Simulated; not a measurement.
A self-consistent single point of CaSi₃Ir (I4mm, 5 atoms in the cell) with the unnamed code.

Method of the run: LDA (PW92), default PAW files made with PBE (plane waves; the unnamed code).

```
CaSi3Ir
1.0
   -2.09450     2.09450     4.94328
    2.09450    -2.09450     4.94328
    2.09450     2.09450    -4.94328
Ca Si Ir
1 3 1
Direct
  0.99997   0.99997   0.00000
  0.40895   0.40895   0.00000
  0.25904   0.75904   0.50000
  0.75904   0.25904   0.50000
  0.64712   0.64712   0.00000
```

Reference input (self-consistent single point, DFT, LDA (PW92), plane waves, default PAW files made with PBE): basis.ecutwfc = 420 eV; kpoints.mp_grid.grid = 12 12 12; kpoints.mp_grid.shift = 0.5 0.5 0.5; hamiltonian.xc = lda; hamiltonian.pseudopotentials = {kind: paw} (the program's default PAW files); scf.occupations.method = cold; scf.occupations.width = 0.2 eV. This run's input differs from it in these lines:

Unnamed-code input:
```diff
@@ -20,3 +20,3 @@
 scf:
-  occupations: { method: cold, width: 0.2 }
+  occupations: { method: fermi_dirac, width: 0.3 }
 output:
```

Log, with long lists cut:

```
SCF iter   1: F=—  HF=-15265.718582 eV  |F-HF|=—  |Δ(HF+E_count)|=         —  Δρ=5.39e-3  dr2=1.89e-2  ethr=1.77e-3  ⟨swp⟩=6.7  Hψ=21366  notcnv=0
all-band conjugate gradients solve this SCF's bands
preconditioner: auto → Kerker (q_TF=auto, 2.388 Å⁻¹)
SCF iter   2: F=—  HF=-15265.716543 eV  |F-HF|=—  |Δ(HF+E_count)|=   2.04e-3  Δρ=3.29e-3  dr2=9.96e-3  ethr=4.86e-5  ⟨swp⟩=1.1  Hψ=5584  notcnv=0
SCF iter   3: F=—  HF=-15265.714485 eV  |F-HF|=—  |Δ(HF+E_count)|=   2.06e-3  Δρ=1.18e-3  dr2=2.08e-3  ethr=2.55e-5  ⟨swp⟩=2.4  Hψ=6170  notcnv=0
SCF iter   4: F=—  HF=-15265.714141 eV  |F-HF|=—  |Δ(HF+E_count)|=   3.44e-4  Δρ=3.12e-4  dr2=8.12e-5  ethr=5.32e-6  ⟨swp⟩=2.1  Hψ=5495  notcnv=0
SCF iter   5: F=—  HF=-15265.714141 eV  |F-HF|=—  |Δ(HF+E_count)|=   4.37e-7  Δρ=1.13e-4  dr2=1.97e-5  ethr=2.08e-7  ⟨swp⟩=1.8  Hψ=5674  notcnv=0
SCF iter   6: F=—  HF=-15265.714136 eV  |F-HF|=—  |Δ(HF+E_count)|=   4.24e-6  Δρ=3.23e-5  dr2=2.21e-6  ethr=5.06e-8  ⟨swp⟩=2.0  Hψ=4771  notcnv=0
SCF iter   7: F=-15265.714136 eV  HF=-15265.714136 eV  |F-HF|=5.73e-8  |Δ(HF+E_count)|=   5.05e-7  Δρ=6.36e-6  dr2=7.60e-8  ethr=2.56e-10  ⟨swp⟩=4.3  Hψ=19314  notcnv=0
SCF 1 converged in 7 iterations: F = -15265.714136 eV  dr2 = 7.60e-8
Free energy (F): -15265.714136 eV
Internal energy: -15265.181471 eV  (E = F + TS)
E sigma→0 (E₀):  -15265.447803 eV
Entropy (-TS):   -0.532665 eV (-106.533 meV/atom)
Fermi energy:    11.387637 eV
--- Forces (eV/Å), atoms counted from 1 ---
  atom   1  Ca    -0.00000000    -0.00000000    -0.05076767
  atom   2  Si    -0.00000000     0.00000000     0.12810730
  atom   3  Si    -0.00000000     0.00000000    -0.03783335
  atom   4  Si     0.00000000    -0.00000000    -0.03783335
  atom   5  Ir     0.00000000     0.00000000    -0.00170095
--- Stress (GPa, compression-positive) ---
       -3.704544      -0.000000      -0.000000
       -0.000000      -3.704544      -0.000000
       -0.000000       0.000000      -4.528646
  P = ⅓ Tr σ = -3.9792 GPa (-39.792 kbar)
  The stress holds the Pulay correction. Without it, at fixed plane waves, as pw.x and ABINIT print it: P = -4.0133 GPa
```

The run converged in 7 iterations. Against the reference run the free energy falls by 53.9 meV/atom, the pressure goes from -4.44 to -3.98 GPa and the largest force goes from 0.177 to 0.128 eV/Å.

The starting cell comes from a database of computed structures (which also holds hypothetical and non-ambient phases and stackings), without a prior relaxation at this level. Spin polarisation is off. With a pressure of about -4 GPa the cell is away from its equilibrium volume at this level. The unnamed code's pressure includes its estimate of the finite-basis (Pulay) stress.
